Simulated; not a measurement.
C (model structure, P1, No. 1, 8 atoms in the cell), treated with r²SCAN+rVV10 (plane waves, PAW).

Settings: plane-wave cutoff 560 eV, 14×12×12 k mesh (along the axes of the cell as run), Fermi–Dirac smearing 0.05 eV, scalar-relativistic PAW data made under PBE.

Computed at the level's own relaxed cell.

```xyz
8
Lattice="4.2408 0.9412 -0.4446 2.5414 4.3067 -0.0198 -0.2201 0.1786 4.8099" Properties=species:S:1:pos:R:3 pbc="T T T"
C      3.4708     1.9294     3.1032
C      2.0176     0.8592     1.5827
C      3.9568     3.2113     3.4395
C      4.5546     4.3508     4.0125
C      0.9813     1.9116     1.6515
C      4.9523     4.2008     0.6552
C      2.5552     0.8595     3.0249
C      4.3070     2.6209     2.2409
```

### Question
List the 22 lowest band energies at Γ above −25 eV (eV, relative to the valence band maximum), grouping those that round alike.

### Answer
At Γ: -21.49, -18.52, -16.08, -15.42, -13.29, -11.57, -10.22, -9.17, -7.82, -7.20, -5.96, -5.22, -4.99, -3.29, -3.01, -0.86, 0.33, 1.60, 3.48, 5.03, 5.96, 6.83.

Note: a model structure was made by putting elements into a prototype or built by hand; it is no filed structure and need not be a known phase.
